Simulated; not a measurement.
C, response to strain

Base system: C in the diamond structure (space group Fd-3m, No. 227).

```yaml
crystal:
  lattice:
    - [0.00000, 1.76587, 1.76587]
    - [1.76587, 0.00000, 1.76587]
    - [1.76587, 1.76587, 0.00000]
  atoms:
    - { symbol: C, position: [0.00000, 0.00000, 0.00000] }
    - { symbol: C, position: [0.25000, 0.25000, 0.25000] }
```

Cartesian axes are those of the cell as printed.

Strains are applied to the cell and any free atomic positions relax; under biaxial strain the out-of-plane vector relaxes too.

Level of theory: LDA, PAW, cutoff 420 eV, without spin-orbit coupling.

Candidates:
(a) biaxial strain −2.00 %, plane normal [001], relaxed out of plane
(b) biaxial strain +2.00 %, plane normal [001], relaxed out of plane
(c) biaxial strain +1.00 %, plane normal [001], relaxed out of plane
(d) biaxial strain +0.50 %, plane normal [001], relaxed out of plane

Problem. Order them by out-of-plane strain, highest first.

Solution. (a) biaxial strain −2.00 %, plane normal [001], relaxed out of plane (+0.55 %), (d) biaxial strain +0.50 %, plane normal [001], relaxed out of plane (-0.13 %), (c) biaxial strain +1.00 %, plane normal [001], relaxed out of plane (-0.27 %), (b) biaxial strain +2.00 %, plane normal [001], relaxed out of plane (-0.53 %)

Whether these cells are dynamically stable was not tested.
